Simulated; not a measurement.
Consider Y-vacancy pair (Y on one host Zr site, one O site vacant) in monoclinic ZrO2, charge state +1. Level of theory: PBE, PAW (plane waves to 420 eV).

The input:

Input:
```yaml
crystal:
  lattice:
    - [10.37867527, 0.0, 0.0]
    - [0.0, 10.48354316, 0.0]
    - [-1.80708257, 0.0, 10.6048104]
  atoms:
    - { symbol: Y, position: [0.1371867, 0.2304724, 0.3567544] }
    - { symbol: Zr, position: [0.1386001, 0.2286726, 0.8566847] }
    - { symbol: Zr, position: [0.1372104, 0.7299175, 0.3554921] }
    - { symbol: Zr, position: [0.1379948, 0.7322854, 0.8520642] }
    - { symbol: Zr, position: [0.6364509, 0.232048, 0.3530259] }
    - { symbol: Zr, position: [0.6393092, 0.2293754, 0.8536854] }
    - { symbol: Zr, position: [0.6398778, 0.7286358, 0.3541349] }
    - { symbol: Zr, position: [0.6349251, 0.7299094, 0.8571129] }
    - { symbol: Zr, position: [0.3599209, 0.2703979, 0.1469332] }
    - { symbol: Zr, position: [0.3649373, 0.2759771, 0.648521] }
    - { symbol: Zr, position: [0.3607597, 0.7701531, 0.1468378] }
    - { symbol: Zr, position: [0.3636224, 0.7705394, 0.645348] }
    - { symbol: Zr, position: [0.8606197, 0.2722296, 0.1444675] }
    - { symbol: Zr, position: [0.8633904, 0.2693513, 0.6463754] }
    - { symbol: Zr, position: [0.8606144, 0.7690963, 0.146269] }
    - { symbol: Zr, position: [0.8533469, 0.7647597, 0.655857] }
    - { symbol: Zr, position: [0.3604474, 0.4812413, 0.3953651] }
    - { symbol: Zr, position: [0.3593998, 0.4794031, 0.8971099] }
    - { symbol: Zr, position: [0.3640871, 0.9793087, 0.3938243] }
    - { symbol: Zr, position: [0.3611755, 0.9794247, 0.8985984] }
    - { symbol: Zr, position: [0.8604822, 0.4782644, 0.39531] }
    - { symbol: Zr, position: [0.8629893, 0.4776219, 0.8975697] }
    - { symbol: Zr, position: [0.8571337, 0.9912688, 0.3760445] }
    - { symbol: Zr, position: [0.8612723, 0.9801667, 0.8969288] }
    - { symbol: Zr, position: [0.137378, 0.0207546, 0.1055478] }
    - { symbol: Zr, position: [0.1531516, 0.0329249, 0.6089109] }
    - { symbol: Zr, position: [0.1395216, 0.5227264, 0.1047956] }
    - { symbol: Zr, position: [0.1392303, 0.5209341, 0.6034525] }
    - { symbol: Zr, position: [0.6355294, 0.0218409, 0.101627] }
    - { symbol: Zr, position: [0.6399577, 0.0222087, 0.6044953] }
    - { symbol: Zr, position: [0.6361978, 0.5203504, 0.1039715] }
    - { symbol: Zr, position: [0.6377804, 0.518341, 0.6035158] }
    - { symbol: O, position: [0.0326833, 0.0704745, 0.4435054] }
    - { symbol: O, position: [0.0330471, 0.0855731, 0.9254769] }
    - { symbol: O, position: [0.0345559, 0.5817495, 0.422156] }
    - { symbol: O, position: [0.0308002, 0.5911262, 0.9203073] }
    - { symbol: O, position: [0.5400269, 0.0802463, 0.4219782] }
    - { symbol: O, position: [0.5323192, 0.0850477, 0.9217881] }
    - { symbol: O, position: [0.5335662, 0.5862262, 0.4229252] }
    - { symbol: O, position: [0.5311945, 0.5860767, 0.9240303] }
    - { symbol: O, position: [0.4642273, 0.4151478, 0.0766766] }
    - { symbol: O, position: [0.4698125, 0.4144875, 0.5755874] }
    - { symbol: O, position: [0.4651111, 0.9144469, 0.076415] }
    - { symbol: O, position: [0.4708526, 0.9125594, 0.5762457] }
    - { symbol: O, position: [0.9680756, 0.4148013, 0.0752992] }
    - { symbol: O, position: [0.9682679, 0.4139206, 0.578497] }
    - { symbol: O, position: [0.9670396, 0.9078486, 0.0729442] }
    - { symbol: O, position: [0.4644005, 0.3331301, 0.3294323] }
    - { symbol: O, position: [0.4691099, 0.3385905, 0.8264787] }
    - { symbol: O, position: [0.4700517, 0.836497, 0.3271281] }
    - { symbol: O, position: [0.4637385, 0.8340228, 0.8280608] }
    - { symbol: O, position: [0.9531415, 0.3330537, 0.3250829] }
    - { symbol: O, position: [0.9673442, 0.3343572, 0.8265085] }
    - { symbol: O, position: [0.961696, 0.8370443, 0.3312639] }
    - { symbol: O, position: [0.9691874, 0.8505384, 0.8140186] }
    - { symbol: O, position: [0.0244808, 0.1557005, 0.1724782] }
    - { symbol: O, position: [0.0312925, 0.1542058, 0.6795525] }
    - { symbol: O, position: [0.0326321, 0.6644513, 0.1748776] }
    - { symbol: O, position: [0.0396456, 0.6770909, 0.6624526] }
    - { symbol: O, position: [0.5327639, 0.1658044, 0.1722046] }
    - { symbol: O, position: [0.536898, 0.1658539, 0.6730669] }
    - { symbol: O, position: [0.5341161, 0.6650084, 0.1757085] }
    - { symbol: O, position: [0.5353017, 0.6644082, 0.6743829] }
    - { symbol: O, position: [0.2300198, 0.3786183, 0.497666] }
    - { symbol: O, position: [0.2229118, 0.3717182, 0.9904648] }
    - { symbol: O, position: [0.2223464, 0.8738898, 0.4959097] }
    - { symbol: O, position: [0.2231953, 0.8703967, 0.9895695] }
    - { symbol: O, position: [0.725166, 0.3703605, 0.4911036] }
    - { symbol: O, position: [0.724826, 0.3725952, 0.9893623] }
    - { symbol: O, position: [0.7550492, 0.8730614, 0.5030266] }
    - { symbol: O, position: [0.7236181, 0.8715025, 0.9906213] }
    - { symbol: O, position: [0.2740089, 0.1277318, 0.0099853] }
    - { symbol: O, position: [0.2855643, 0.1267802, 0.5169575] }
    - { symbol: O, position: [0.2747878, 0.6287535, 0.009734] }
    - { symbol: O, position: [0.276209, 0.6312006, 0.5100019] }
    - { symbol: O, position: [0.772863, 0.1282543, 0.0078607] }
    - { symbol: O, position: [0.7743707, 0.1295776, 0.5071863] }
    - { symbol: O, position: [0.7743358, 0.6281563, 0.0097673] }
    - { symbol: O, position: [0.7733509, 0.6259191, 0.5106576] }
    - { symbol: O, position: [0.2799441, 0.1170683, 0.2572545] }
    - { symbol: O, position: [0.2797142, 0.12588, 0.7627761] }
    - { symbol: O, position: [0.2752012, 0.6246479, 0.2606188] }
    - { symbol: O, position: [0.2723707, 0.623491, 0.7597648] }
    - { symbol: O, position: [0.7723462, 0.1222669, 0.2562285] }
    - { symbol: O, position: [0.776899, 0.1216639, 0.7597321] }
    - { symbol: O, position: [0.774636, 0.6215853, 0.2605961] }
    - { symbol: O, position: [0.776181, 0.6228743, 0.7609675] }
    - { symbol: O, position: [0.2270599, 0.3840049, 0.2390365] }
    - { symbol: O, position: [0.2242402, 0.3788709, 0.7422256] }
    - { symbol: O, position: [0.2245898, 0.8762775, 0.2414964] }
    - { symbol: O, position: [0.2274528, 0.8816608, 0.7417587] }
    - { symbol: O, position: [0.717725, 0.3787929, 0.2377046] }
    - { symbol: O, position: [0.727338, 0.3789559, 0.7403283] }
    - { symbol: O, position: [0.7222395, 0.878241, 0.2389377] }
    - { symbol: O, position: [0.7211453, 0.8781168, 0.7424378] }
  symmetry: { detect: false }
basis:
  ecutwfc: 420
  ecutrho_ratio: 4
  xc_grid: 2
kpoints:
  mp_grid: { grid: [1, 1, 1] }
hamiltonian:
  xc: pbe
  dispersion: none
  pseudopotentials: { kind: paw }
total_charge: 1
scf:
  occupations: { method: fermi_dirac, width: 0.01 }
  n_extra_bands: 27
  lower_state_search: "off"
relax:
  f_tol: 0.025
  max_steps: 70
  adjacent_minimum: "off"
  escape_saddle: false
output:
  forces: true
```

What the program printed (shortened: later set-up and iteration lines, positions, band rows cut):

```
Relaxation: its limit of steps is 70 (relax.max_steps)
WARN dft: RAYON_NUM_THREADS=4 ignored (pool sized by the plan → 4); use --threads N
Pseudopotentials: kind: paw
Pseudopotential: Y, paw, valence charge 11
Pseudopotential: Zr, paw, valence charge 12
Pseudopotential: O, paw, valence charge 6
Functional definition: PBE
Crystal: 95 atoms, lattice volume = 1153.859 Å³
Basis set: ecut = 420 eV, 22507 PW (Γ), exchange–correlation on 144×144×144 points (8 copies of the dense FFT grid, shifted against one another)
Bands: 407, of which v1, the nominal top of the filled ones, is band 380 counted from 1 (379 counted from 0)
Symmetry: 1 space group operations
k-points: 1
Initial density: superposition of atomic densities (neutral atoms scaled as one to the charged cell's electrons …
Initial wavefunctions: pseudopotential atomic-orbital guess
Eigensolver: davidson (1 slots, one band per worker (no LLC map))
Functional: x = pbe(κ = 0.804, μ = 0.2195149727645171), c = pbe(β = 0.06672455060314922)
SCF iter   1: F=—  HF=-169476.227251 eV  |F-HF|=—  |Δ(HF+E_count)|=         —  Δρ=4.10e-3  dr2=1.83e-1  ethr=1.77e-3  ⟨swp⟩=5.0  Hψ=1593  notcnv=0  defer=2
all-band conjugate gradients solve this SCF's bands
preconditioner: auto → Resta (q_TF=auto, 2.545 Å⁻¹)
SCF iter   2: F=—  HF=-169476.202355 eV  |F-HF|=—  |Δ(HF+E_count)|=   2.49e-2  Δρ=2.04e-3  dr2=4.72e-2  ethr=2.41e-5  ⟨swp⟩=3.0  Hψ=894  notcnv=0  defer=21
SCF iter   3: F=—  HF=-169476.204859 eV  |F-HF|=—  |Δ(HF+E_count)|=   2.50e-3  Δρ=1.06e-3  dr2=1.52e-2  ethr=6.21e-6  ⟨swp⟩=3.0  Hψ=746  notcnv=0  defer=21
SCF iter   4: F=—  HF=-169476.207281 eV  |F-HF|=—  |Δ(HF+E_count)|=   2.42e-3  Δρ=2.85e-4  dr2=1.55e-3  ethr=2.00e-6  ⟨swp⟩=2.0  Hψ=760  notcnv=0  defer=21
SCF iter   5: F=—  HF=-169476.208080 eV  |F-HF|=—  |Δ(HF+E_count)|=   7.99e-4  Δρ=1.52e-4  dr2=2.55e-4  ethr=2.04e-7  ⟨swp⟩=2.0  Hψ=770  notcnv=0  defer=21
SCF iter   6: F=—  HF=-169476.208192 eV  |F-HF|=—  |Δ(HF+E_count)|=   1.12e-4  Δρ=1.03e-4  dr2=1.09e-4  ethr=3.35e-8  ⟨swp⟩=2.0  Hψ=735  notcnv=0  defer=21
SCF iter   7: F=-169476.208210 eV  HF=-169476.208205 eV  |F-HF|=5.40e-6  |Δ(HF+E_count)|=   1.25e-5  Δρ=1.89e-5  dr2=4.63e-6  ethr=2.06e-9  ⟨swp⟩=2.0  Hψ=1428  notcnv=0
SCF 1 converged in 7 iterations: F = -169476.208210 eV  dr2 = 4.63e-6
relax step   1: F+E_penalty+E_count = -169476.20821025 eV  Δ(F+E_penalty+E_count) = +0.000e0 eV  max|allowed force component| = 1.664e0 eV/Å  Δτ_max = 0.0000 Å  (7 SCF iters, dr2 threshold 1.56e-5 eV, accepted)
density extrapolation: transplant  |δρ|_rms = 4.781e-2 e/Å³  SAD shift = 6.564e-2 e/Å³
SCF 2 converged in 6 iterations: F = -169476.495479 eV  dr2 = 3.55e-5
relax step   2: F+E_penalty+E_count = -169476.49547851 eV  Δ(F+E_penalty+E_count) = -2.873e-1 eV  max|allowed force component| = 6.294e-1 eV/Å  Δτ_max = 0.1154 Å  (6 SCF iters, dr2 threshold 1.00e-4 eV, accepted)
density extrapolation: transplant  |δρ|_rms = 4.785e-2 e/Å³  SAD shift = 8.611e-2 e/Å³
SCF 3 converged in 6 iterations: F = -169476.659663 eV  dr2 = 1.90e-5
relax step   3: F+E_penalty+E_count = -169476.65966268 eV  Δ(F+E_penalty+E_count) = -1.642e-1 eV  max|allowed force component| = 1.738e-1 eV/Å  Δτ_max = 0.1026 Å  (6 SCF iters, dr2 threshold 2.48e-5 eV, accepted)
density extrapolation: transplant  |δρ|_rms = 4.799e-2 e/Å³  SAD shift = 2.746e-2 e/Å³
SCF 4 converged in 6 iterations: F = -169476.677724 eV  dr2 = 2.20e-6
relax step   4: F+E_penalty+E_count = -169476.67772383 eV  Δ(F+E_penalty+E_count) = -1.806e-2 eV  max|allowed force component| = 5.713e-2 eV/Å  Δτ_max = 0.0335 Å  (6 SCF iters, dr2 threshold 2.30e-6 eV, accepted)
density extrapolation: transplant  |δρ|_rms = 4.795e-2 e/Å³  SAD shift = 4.376e-3 e/Å³
SCF 5 converged in 7 iterations: F = -169476.679338 eV  dr2 = 6.00e-9
relax step   5: F+E_penalty+E_count = -169476.67933833 eV  Δ(F+E_penalty+E_count) = -1.615e-3 eV  max|allowed force component| = 2.186e-2 eV/Å  Δτ_max = 0.0060 Å  (7 SCF iters, accepted)
SCF converged after 7 iterations
Free energy (F): -169476.679338 eV
Harris-Foulkes:  -169476.679338 eV  (|F-HF|=5.36e-9)
Internal energy: -169476.679338 eV  (E = F + TS)
E sigma→0 (E₀):  -169476.679338 eV
Fermi energy:    11.867194 eV
--- Per-component energies (eV) ---
  E_band       = -3214.848850
  E_kinetic    = 21744.491848
  E_local      = -41655.355532  (includes V_loc(G=0)·N_el)
  E_nonlocal   = 5409.303472
  E_hartree    = 14075.699896
  E_xc         = -9894.656560
  E_vxc        = -12128.496240  (∫ρ·V_xc dr)
  E_paw        = -104316.392184  (= ΣΔE_a)
  E_vpaw       = -4736.347514  (= ΣTr[D̂ρ^β])
  E_aug_tail   = 0.156629  (compensation charges beyond the density's cutoff)
  E_ewald      = -54839.926908
  E_smearing   = -0.000000  (= −TS)
  E_closure    = -0.000000  (closes the sum)
  E_deformation_potential = 19.724778  (in the stress; not in F)
  Σ components = -169476.679338   (vs F -169476.679338, Δ=0.00e0)
  [band-id]    e_kinetic+e_local+e_nonlocal+2·e_hartree+e_vxc+e_vpaw+e_augmentation_tail = -3214.847544   (vs E_band -3214.848850, Δ=1.31e-3)
--- Forces (eV/Å), atoms counted from 1 ---
  atom   1  Y     -0.01341738     0.00944249    -0.00183449
  atom   2  Zr     0.00757716     0.00807070    -0.01355798
  atom   3  Zr     0.00321231    -0.00803639     0.00761781
  atom   4  Zr     0.00932377    -0.00825992    -0.00655956
  atom   5  Zr    -0.00306205    -0.00281839     0.00462954
  atom   6  Zr     0.00375259     0.00448141    -0.01101983
  atom   7  Zr    -0.00732318    -0.00722601     0.00950829
  atom   8  Zr     0.00599444    -0.00711711    -0.00949064
  atom   9  Zr    -0.00354143     0.02185843     0.00656673
  atom  10  Zr     0.00008644    -0.00235273    -0.00497701
  atom  11  Zr    -0.00203933    -0.01648918     0.00997538
  atom  12  Zr     0.00900812    -0.00577538    -0.01357313
  atom  13  Zr    -0.00753342     0.00182851     0.00374736
  atom  14  Zr     0.00076438     0.00404072     0.00074344
  atom  15  Zr    -0.00208243    -0.00831674    -0.00135189
  atom  16  Zr     0.00522837    -0.00269860     0.01089150
  atom  17  Zr    -0.00683072    -0.00138213     0.01189595
  atom  18  Zr    -0.00437525    -0.00557249    -0.00454439
  atom  19  Zr    -0.00511203     0.00407224     0.00637892
  atom  20  Zr     0.00107385     0.00939147    -0.00951398
  atom  21  Zr    -0.00640393     0.00434331     0.00531571
  atom  22  Zr    -0.00232150     0.00214129    -0.00772635
  atom  23  Zr     0.00520628     0.00950534     0.01198233
  atom  24  Zr    -0.00300270    -0.00208379    -0.00935652
  atom  25  Zr     0.00275578    -0.00604751    -0.00237889
  atom  26  Zr     0.00786787     0.02113592    -0.01491712
  atom  27  Zr     0.00646194    -0.00351863     0.00339990
  atom  28  Zr     0.00442539     0.00176907    -0.00255544
  atom  29  Zr     0.00265140     0.00524026     0.00584916
  atom  30  Zr    -0.00376149    -0.00037872    -0.00176075
  atom  31  Zr    -0.00348026     0.00161108    -0.00013671
  atom  32  Zr    -0.00585767    -0.00325378    -0.00296259
  atom  33  O     -0.00731497    -0.00959111     0.00059431
  atom  34  O     -0.00106439    -0.00496831     0.00523672
  atom  35  O     -0.00374321     0.00154705    -0.00024250
  atom  36  O     -0.00122062    -0.00068681     0.00559839
  atom  37  O      0.00279057     0.00495397    -0.00054666
  atom  38  O     -0.00137643    -0.00309555     0.00649406
  atom  39  O      0.00056999     0.00096884    -0.00170980
  atom  40  O     -0.00108138     0.00202189     0.00134376
  atom  41  O      0.00054898    -0.00219002    -0.00250592
  atom  42  O      0.00417181    -0.00016686     0.00401509
  atom  43  O      0.00147297     0.00541843    -0.00345526
  atom  44  O      0.00202317    -0.00261943     0.00357984
  atom  45  O     -0.00495056    -0.00168392    -0.00174204
  atom  46  O      0.00022765    -0.00603982     0.00067867
  atom  47  O      0.00109771     0.00566196    -0.00085979
  atom  48  O      0.00403142    -0.00521007    -0.00361684
  atom  49  O      0.00049259    -0.00197635    -0.00053089
  atom  50  O     -0.00037435     0.00452071    -0.00285313
  atom  51  O     -0.00232646     0.00276630     0.00112602
  atom  52  O      0.01386058    -0.00389317    -0.00218751
  atom  53  O      0.00065468    -0.00198840     0.00073424
  atom  54  O      0.00081033    -0.00370408    -0.00662867
  atom  55  O     -0.00113234     0.00164262     0.00168862
  atom  56  O      0.01106186     0.00566664     0.01243573
  atom  57  O     -0.00698657     0.00407966     0.00461059
  atom  58  O     -0.00313228     0.00348276    -0.00037332
  atom  59  O     -0.00356820    -0.00018236    -0.00490705
  atom  60  O     -0.00002478    -0.00349404    -0.00244033
  atom  61  O     -0.00021100     0.00053847     0.00185604
  atom  62  O      0.00093949     0.00255076    -0.00240228
  atom  63  O     -0.00603871     0.00382563     0.00387021
  atom  64  O      0.00280493    -0.00320158    -0.00830494
  atom  65  O      0.00230691    -0.00538932    -0.00204737
  atom  66  O     -0.00163675    -0.00050781    -0.00259802
  atom  67  O     -0.00708191     0.00617955     0.00875557
  atom  68  O      0.00491117    -0.00503835    -0.00783252
  atom  69  O      0.00210907    -0.00465649     0.00156774
  atom  70  O     -0.00096452     0.00515704    -0.00419971
  atom  71  O     -0.00002885     0.00541691     0.00632472
  atom  72  O     -0.00193354    -0.00676468     0.00309922
  atom  73  O     -0.00157347    -0.00964291     0.00176439
  atom  74  O      0.00071761     0.00281358     0.00051749
  atom  75  O     -0.00142070     0.00204811    -0.00383597
  atom  76  O      0.00047401    -0.00210516    -0.00346512
  atom  77  O     -0.00505959     0.00204452    -0.00043414
  atom  78  O      0.00162089    -0.00163387     0.00140942
  atom  79  O      0.00369324     0.00394647    -0.00156761
  atom  80  O     -0.00015361    -0.00385905    -0.00218910
  atom  81  O      0.00154318    -0.00320170     0.01069490
  atom  82  O     -0.00015116     0.00550881    -0.00644848
  atom  83  O     -0.00584515     0.00571419     0.00351762
  atom  84  O      0.00077168     0.00456991    -0.00903380
  atom  85  O      0.00037097    -0.00287188     0.00294609
  atom  86  O      0.00568194    -0.00063770     0.00102356
  atom  87  O      0.00225309    -0.00165997     0.00065510
  atom  88  O      0.00167883    -0.00828315    -0.00519037
  atom  89  O     -0.00165473    -0.00004831     0.00179964
  atom  90  O     -0.00431154     0.00309856    -0.00090864
  atom  91  O     -0.00237963    -0.00049375     0.01041932
  atom  92  O      0.00351057     0.00248387     0.00219614
  atom  93  O      0.00171150    -0.00116891     0.00500996
  atom  94  O      0.00107969    -0.00663962    -0.00401889
  atom  95  O      0.00149451     0.00307862     0.00323162
  max |Σ_I F_I| component: 1.61e-5 eV/Å
--- Band table ---
  band table: none
--- Relaxed structure (5 steps of the walk, 5 accepted, 0 SCFs on fresh bases) ---
  F+E_penalty+E_count = -169476.67933833 eV   max|allowed force component| = 2.186e-2 eV/Å
```
